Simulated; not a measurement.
# epsilon TaN: the defect W on the Ta site (W_Ta)

Method: PBE, PAW (plane waves to 420 eV). A supercell of 72 sites (2×2×3 repeats of a cell of 6 atoms) was used; the energies come from a 4×4×4 Γ-centred sampling of its zone. The relaxation kept the symmetry of the starting site. Site at the start: the Ta(2) site. Spin–orbit coupling is left out, which matters for these heavy elements. Each state is the lowest found from its start.

```tsv
charge	moment (μB)	point group	largest move off a lattice site (Å)	above the lowest spin state (eV)
0	quenched	C3h	0.02	0.00
0	quenched	C3h	0.02	0.00
```

Point groups are those of the whole cell at tolerances of 0.03 and 0.1 Å ("near" where only the looser one holds); none is given for unsettled states.

Starting moments that weren't kept: charge 0 began with 1 μB and ended with 0.0; charge 0 began with 3 μB and ended with 0.0.

Flagged in the runs: a host that isn't quite at rest in this cell.

All states together cost around 2.7 core-hours (rough).
